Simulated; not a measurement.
Take BAs in the zinc blende structure (space group F-43m, No. 216; a = 4.768 Å) as the base. Axes: x, y, z lie along the cube axes.

The values are results of PBEsol (plane waves to 420 eV, PAW, scalar-relativistic without spin-orbit coupling), not measurements.

One thing is altered: a pure shear with ε_xy = ε_yx = 0.0114, atoms relaxed at fixed cell.

**Question.** Predict the stress tensor and what it implies for the stiffness.

**Answer.** Stress of the strained cell less that of the base (GPa, compression positive):
```
   0.09   -3.42    0.00
  -3.42    0.09    0.00
   0.00    0.00   -0.01
```

Then −Δσ/γ with γ = 2ε = 0.0228 gives relaxed-ion elastic constants: C66 ≈ 150 GPa.

No phonon test of stability was made.

The program is an electronic-structure code.
